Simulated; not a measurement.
System: interstitial H in monoclinic ZrO2 strained by -1.5 % along x and y, z held (charge state +1). These are PBE, PAW (plane waves to 420 eV) values and carry that method's errors.

96-site cell at the strained lattice (strain from the relaxed PBE one, atoms relaxed), the Γ point alone, smearing 0.01 eV, spin-restricted, no finite-size correction. Static, classical nuclei. The charge state is imposed; whether it is stable for some Fermi level was not computed. Sites that were not tried may lie lower. The start lies 0.032 eV above the lowest site run (PBE).

The step: one H atom jumps by itself; the atom moves 1.98 Å along (-0.15, -0.30, -0.21) of the unit cell; the moving atom starts with neighbours O at 0.98, O at 2.10, O at 2.16 Å and ends with O at 0.98, O at 2.10, O at 2.16 Å. On the band's own sampling the forward barrier is 0.78 eV. Harmonic modes of the moving H atom alone, all others held, come from finite differences of 0.015 Å. The saddle point's order was not checked, and it lies on a symmetry element of the cell, where a band can be held.

Problem. Which three frequencies does the atom have at the start and at the saddle point?

Solution. start 14.5, 26.6, 102.6 THz; saddle point 37.7i, 35.3 and 47.2 THz.

Problem. What attempt frequency and zero-point change of the barrier follow from these modes alone, and what classical rate at 300 K?

Solution. ν = (14.5 × 26.6 × 102.6) / (35.3 × 47.2) ≈ 24 THz. The zero-point energy changes the barrier by h/2 × (82.5 − 143.7) THz = -0.127 eV. The classical rate is ν exp(−0.78/0.0259) ≈ 2 s⁻¹. One atom's modes give a rough prefactor, not that of the whole cell.
